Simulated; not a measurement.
Starting geometry of a relaxation of a model of amorphous Ti20Si5N25, as a machine-learned potential (CHGNet) left it. It is a model cell: composition and starting density were chosen by hand, and all elements were melted together. Formal charges leave 25 electrons over.

```yaml
crystal:
  lattice:
    - [8.01047, 0.00000, 0.00000]
    - [0.00000, 8.01047, 0.00000]
    - [0.00000, 0.00000, 8.01047]
  atoms:
    - { symbol: Ti, position: [0.29511, 0.35983, 0.97171] }
    - { symbol: Ti, position: [0.96413, 0.39101, 0.83790] }
    - { symbol: Ti, position: [0.35326, 0.29213, 0.29238] }
    - { symbol: Ti, position: [0.80520, 0.31243, 0.49922] }
    - { symbol: Ti, position: [0.23818, 0.97938, 0.27821] }
    - { symbol: Ti, position: [0.57323, 0.54394, 0.34744] }
    - { symbol: Ti, position: [0.86282, 0.74658, 0.79024] }
    - { symbol: Ti, position: [0.97521, 0.99459, 0.52476] }
    - { symbol: Ti, position: [0.99489, 0.25934, 0.20902] }
    - { symbol: Ti, position: [0.54124, 0.85032, 0.68162] }
    - { symbol: Ti, position: [0.55523, 0.66976, 0.00633] }
    - { symbol: Ti, position: [0.71770, 0.12483, 0.80787] }
    - { symbol: Ti, position: [0.88300, 0.67220, 0.42294] }
    - { symbol: Ti, position: [0.06949, 0.05108, 0.89426] }
    - { symbol: Ti, position: [0.23312, 0.62320, 0.22089] }
    - { symbol: Ti, position: [0.20522, 0.74362, 0.90628] }
    - { symbol: Ti, position: [0.25341, 0.75174, 0.55280] }
    - { symbol: Ti, position: [0.79275, 0.95821, 0.12682] }
    - { symbol: Ti, position: [0.66272, 0.33816, 0.06686] }
    - { symbol: Ti, position: [0.35604, 0.14674, 0.63190] }
    - { symbol: Si, position: [0.45489, 0.98336, 0.00649] }
    - { symbol: Si, position: [0.13825, 0.40493, 0.53248] }
    - { symbol: Si, position: [0.44069, 0.44894, 0.70877] }
    - { symbol: Si, position: [0.59009, 0.08196, 0.37789] }
    - { symbol: Si, position: [0.88668, 0.61420, 0.10561] }
    - { symbol: N, position: [0.43261, 0.94527, 0.46664] }
    - { symbol: N, position: [0.30013, 0.52267, 0.44036] }
    - { symbol: N, position: [0.15479, 0.19801, 0.43608] }
    - { symbol: N, position: [0.33404, 0.99532, 0.82728] }
    - { symbol: N, position: [0.20418, 0.16613, 0.09760] }
    - { symbol: N, position: [0.64764, 0.90247, 0.91212] }
    - { symbol: N, position: [0.09030, 0.50918, 0.04445] }
    - { symbol: N, position: [0.76784, 0.83246, 0.57978] }
    - { symbol: N, position: [0.82207, 0.44663, 0.27026] }
    - { symbol: N, position: [0.86516, 0.18918, 0.00266] }
    - { symbol: N, position: [0.95450, 0.50850, 0.60190] }
    - { symbol: N, position: [0.08150, 0.84293, 0.70807] }
    - { symbol: N, position: [0.53483, 0.11329, 0.16553] }
    - { symbol: N, position: [0.52671, 0.29399, 0.83745] }
    - { symbol: N, position: [0.35468, 0.81802, 0.10805] }
    - { symbol: N, position: [0.22940, 0.36217, 0.72622] }
    - { symbol: N, position: [0.44921, 0.47559, 0.14172] }
    - { symbol: N, position: [0.92459, 0.17362, 0.69072] }
    - { symbol: N, position: [0.54791, 0.28345, 0.46896] }
    - { symbol: N, position: [0.71161, 0.73442, 0.22262] }
    - { symbol: N, position: [0.97804, 0.82804, 0.01807] }
    - { symbol: N, position: [0.77124, 0.54323, 0.92990] }
    - { symbol: N, position: [0.41269, 0.65199, 0.76872] }
    - { symbol: N, position: [0.08749, 0.80413, 0.36422] }
    - { symbol: N, position: [0.81277, 0.09239, 0.34981] }
```

These are PBE, scalar-relativistic without spin-orbit coupling (plane waves to 420 eV, PAW) values and carry that method's errors. Sampling: one k-point at (1/4, 1/4, 1/4); Fermi-Dirac width 0.1 eV; no spin polarisation, though the count of electrons is odd. One k-point is coarse where levels lie close to the Fermi energy, as here: forces can move by some tenths of an eV/Å on a denser mesh. The cell may change its volume and shape.

Bonds are counted up to Ti-Ti 3.12 Å, Ti-Si 2.78 Å, Ti-N 2.80 Å, Si-Si 2.60 Å, Si-N 2.18 Å, N-N 1.70 Å. Two cations that share two anions don't count as bonded, nor two that share one unless they lie closer than Ti-Ti 3.04 Å, Ti-Si 2.71 Å, Si-Si 2.38 Å.

### Question
What does the relaxation do?

### Answer
The energy falls by 69 meV/atom in 36 steps, and the largest force component goes from 1.88 to 0.016 eV/Å. Self-consistency was reached. The volume changes by +0.8 %, to 518.2 Å³ (the energy change holds a step of up to some meV/atom where a fresh plane-wave basis is taken at the new cell). Stress components of up to 0.1 GPa stay. Mean coordination at one set of cut-offs (metal atoms count anions alone where O, N, F or Cl are present): Ti 5.55 to 5.60, Si 4.00 to 4.40, N 5.24 to 5.24.

### Question
Which 6 atoms move most, and how (Å, apart from the cell's own change and a common shift)?

### Answer

```tsv
atom	dx	dy	dz
Si23	1.06	0.49	0.02
Si21	-0.59	0.34	0.16
N41	-0.23	-0.46	0.09
Ti20	0.38	0.19	0.22
Ti5	0.26	-0.10	0.35
Ti1	0.09	0.32	-0.24
```
